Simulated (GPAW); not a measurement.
**Input and output of a self-consistent single point for YSF (P4/nmm, 6 atoms in the cell) (GPAW)**

Method of the run: PBEsol, GPAW PAW datasets PBEsol (made by gpaw-setup) (plane waves; GPAW).

Input:

```python
from ase import Atoms
from ase.units import GPa
from gpaw import GPAW, PW, FermiDirac

atoms = Atoms(['Y', 'Y', 'S', 'S', 'F', 'F'],
              cell=[[3.764689, 0.000000, 0.000000],
                    [0.000000, 3.764689, 0.000000],
                    [0.000000, 0.000000, 6.811651]],
              positions=[[0.000000, 1.882345, 1.547811],
                         [1.882345, 0.000000, 5.263840],
                         [0.000000, 1.882345, 4.397398],
                         [1.882345, 0.000000, 2.414253],
                         [0.000000, 0.000000, 0.000000],
                         [1.882345, 1.882345, 0.000000]],
              pbc=True)

calc = GPAW(mode=PW(950),
            xc='PBEsol',
            kpts={'size': (6, 6, 4), 'gamma': True},
            occupations=FermiDirac(0.0),
            nbands=-6,
            convergence={'density': 1e-05, 'energy': 1e-05, 'bands': -4},
            symmetry={'symmorphic': False, 'tolerance': 0.0005},
            maxiter=150)

atoms.calc = calc

energy = atoms.get_potential_energy()
print('Energy (eV):', round(energy, 6))
forces = atoms.get_forces()
print('Forces (eV/Ang):')
print(forces.round(5))
stress = atoms.get_stress()
print('Stress (GPa, Voigt):', (stress / GPa).round(4))
```

Output (repeated stretches shortened):

```
Input parameters:
  convergence: {bands: -4,
                density: 1e-05,
                energy: 1e-05}
  kpts: {gamma: True,
         size: (6, 6, 4)}
  maxiter: 150
  mode: {ecut: 950.0,
         name: pw}
  nbands: -6
  occupations: {fixmagmom: False,
                name: fermi-dirac,
                width: 0.0}
  symmetry: {symmorphic: False,
             tolerance: 0.0005}
  xc: PBEsol

species:
  Y:
    name: Yttrium
    Z: 39.0
    valence: 11
    core: 28
    charge: 0.0
    file: Y.PBEsol.gz

    # Using partial waves for Y as LCAO basis

  S:
    name: Sulfur
    Z: 16.0
    valence: 6
    core: 10
    charge: 0.0
    file: S.PBEsol.gz

    # Using partial waves for S as LCAO basis

  F:
    name: Fluorine
    Z: 9.0
    valence: 7
    core: 2
    charge: 0.0
    file: F.PBEsol.gz

    # Using partial waves for F as LCAO basis

Reference energy: -211167.302394  # eV

Spin-paired calculation

Convergence criteria:
 Maximum [total energy] change in last 3 cyles: 1e-05 eV / valence electron
 Maximum integral of absolute [dens]ity change: 1e-05 electrons / valence electron
 Maximum integral of absolute [eigenst]ate change: 4e-08 eV^2 / valence electron
 Maximum number of scf [iter]ations: 150

Symmetries present (total): 16
Symmetries with fractional translations: 8
144 k-points: 6 x 6 x 4 Monkhorst-Pack grid + [1/12,1/12,1/8]
30 k-points in the irreducible part of the Brillouin zone
       k-points in crystal coordinates                weights
   0:     0.00000000    0.00000000    0.00000000          1/144
   1:     0.00000000    0.00000000    0.25000000          2/144
   2:     0.00000000    0.00000000    0.50000000          1/144
   [... 7 lines left out ...]
          ...
  29:     0.50000000    0.50000000    0.50000000          1/144

Wave functions: Plane wave expansion
  Cutoff energy: 950.000 eV
  Number of coefficients (min, max): 6368, 6450
  Pulay-stress correction: 0.000000 eV/Ang^3 (de/decut=0.000000)

Occupation numbers: # Zero width

Eigensolver

Densities:
  Coarse grid: 28*28*49 grid
  Fine grid: 56*56*98 grid
  Total Charge: 0.000000

Density mixing:
  Method: separate
  Backend: pulay
  Linear mixing parameter: 0.05
  old densities: 5
  Damping of long wavelength oscillations: 50

Hamiltonian:
  XC and Coulomb potentials evaluated on a 56*56*98 grid
  External potential:
    NoExternalPotential

XC parameters: PBEsol with 2 nearest neighbor stencil

Number of atoms: 6
Number of atomic orbitals: 42
Number of bands in calculation: 30
Number of valence electrons: 48
Bands to converge: 26

Density initialized from atomic densities
  30 bands from LCAO basis set

Atomic positions and initial magnetic moments

Positions:
   0 Y      0.000000    1.882345    1.547811    ( 0.0000,  0.0000,  0.0000)
   1 Y      1.882345    0.000000    5.263840    ( 0.0000,  0.0000,  0.0000)
   2 S      0.000000    1.882345    4.397398    ( 0.0000,  0.0000,  0.0000)
   3 S      1.882345    0.000000    2.414253    ( 0.0000,  0.0000,  0.0000)
   4 F      0.000000    0.000000    0.000000    ( 0.0000,  0.0000,  0.0000)
   5 F      1.882345    1.882345    0.000000    ( 0.0000,  0.0000,  0.0000)

Unit cell:
           periodic     x           y           z      points  spacing
  1. axis:    yes    3.764689    0.000000    0.000000    28     0.1345
  2. axis:    yes    0.000000    3.764689    0.000000    28     0.1345
  3. axis:    yes    0.000000    0.000000    6.811651    49     0.1390

  Lengths:   3.764689   3.764689   6.811651
  Angles:   90.000000  90.000000  90.000000

Effective grid spacing dv^(1/3) = 0.1360

     iter     time        total  log10-change:
                         energy   eigst   dens
iter:   1 --:--:--   -42.730403   +0.20
iter:   2 --:--:--   -42.387228   -0.69  -1.16
iter:   3 --:--:--   -41.335932   -0.49  -1.20
iter:   4 --:--:--   -41.349750   -0.93  -1.47
iter:   5 --:--:--   -41.526086   -1.02  -1.58
iter:   6 --:--:--   -41.363761   -1.15  -1.75
   [... 2 lines left out ...]
iter:   9 --:--:--   -41.356110   -3.07  -2.62
iter:  10 --:--:--   -41.353918   -3.50  -2.63
iter:  11 --:--:--   -41.356314   -3.44  -2.75
iter:  12 --:--:--   -41.352567   -2.66  -2.60
iter:  13 --:--:--   -41.352524   -3.72  -3.37
iter:  14 --:--:--   -41.352480c  -4.57  -3.65
iter:  15 --:--:--   -41.352475c  -4.72  -3.80
iter:  16 --:--:--   -41.352469c  -4.83  -3.71
iter:  17 --:--:--   -41.352468c  -5.39  -3.83
iter:  18 --:--:--   -41.352468c  -5.54  -3.86
iter:  19 --:--:--   -41.352465c  -5.68  -3.88
   [... 5 lines left out ...]
iter:  25 --:--:--   -41.352464c  -6.44  -4.88
iter:  26 --:--:--   -41.352464c  -6.57  -4.62
iter:  27 --:--:--   -41.352464c  -6.89  -4.93
iter:  28 --:--:--   -41.352464c  -7.16  -4.96
iter:  29 --:--:--   -41.352464c  -6.96  -4.94
iter:  30 --:--:--   -41.352464c  -7.47c -5.37c

Converged after 30 iterations.

Dipole moment: (0.000010, 0.000010, -0.000000) |e|*Ang

Energy contributions relative to reference atoms: (reference = -211167.302394)

Kinetic:        +30.393843
Potential:      -33.321694
External:        +0.000000
XC:             -38.154012
Entropy (-ST):   +0.000000
Local:           -0.270601
SIC:             +0.000000
--------------------------
Free energy:    -41.352464
Extrapolated:   -41.352464

Showing only first 2 kpts
 Kpt  Band  Eigenvalues  Occupancy
  0    22      7.05860    2.00000
  0    23      7.05860    2.00000
  0    24      8.26397    0.00000
  0    25     10.04592    0.00000

  1    22      7.02602    2.00000
  1    23      7.02602    2.00000
  1    24      8.46815    0.00000
  1    25      9.74617    0.00000

Fermi level: 7.66128

Gap: 1.205 eV
Transition (v -> c):
  (s=0, k=0, n=23, [0.00, 0.00, 0.00]) -> (s=0, k=0, n=24, [0.00, 0.00, 0.00])
No difference between direct/indirect transitions
Energy (eV): -41.352464

Forces in eV/Ang:
  0 Y     0.00000    0.00000   -0.05351
  1 Y     0.00000    0.00000    0.05351
  2 S     0.00000    0.00000   -0.12243
  3 S     0.00000    0.00000    0.12243
  4 F     0.00000    0.00000    0.00000
  5 F     0.00000    0.00000    0.00000

Stress tensor:
     0.020203     0.000000    -0.000000
     0.000000     0.020203     0.000000
    -0.000000     0.000000     0.019961
Stress (GPa, Voigt): [ 3.2369  3.2369  3.1981  0.     -0.      0.    ]
```

The run converged in 30 iterations. GPAW prints stress with tension positive.

At such cutoffs GPAW's stress carries a finite-basis (Pulay) error, which enters relaxed cells too; its log prints stress with tension positive.

The starting cell comes from a database of computed structures (which also holds hypothetical and non-ambient phases and stackings), without a prior relaxation at this level. Its lattice was rescaled by a random factor within 2.5 % of one.

Cost on one core of a shared machine: roughly 4 min.
